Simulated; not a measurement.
Surface energy of the (100) surface of rock-salt TiC in its 1x1 cell (cut with top plane C + Ti, bottom plane C + Ti), outermost plane spacing 2.17 Å in the ideal cut, worked from total energies, which count from the potentials' own zero.

Level of theory: PBE (plane waves to 420 eV, PAW).

Set-up: 24 atoms, C12Ti12, 23.8 Å thick at the start; mesh 12x12x1; 0.1 eV smearing; dipole correction on; all atoms relaxed; start symmetry kept, larger cells not searched; no spin, no spin-orbit, no U.

| quantity | value |
|---|---|
| slab, C12Ti12 | -33025.3527 eV |
| bulk cell, CTi, on the slab's in-plane mesh | -2752.2720 eV |
| area of one face | 9.388 Å² |

Task: What surface energy follows, as the mean over the slab's two faces?

Result: the slab holds N = 12 bulk cells, so E(slab) − N·E(bulk) = 1.912 eV. Divided by 2A = 18.78 Å² this is 101.8 meV/Å², and with 1 eV/Å² = 16.02 J/m², γ = 1.63 J/m².
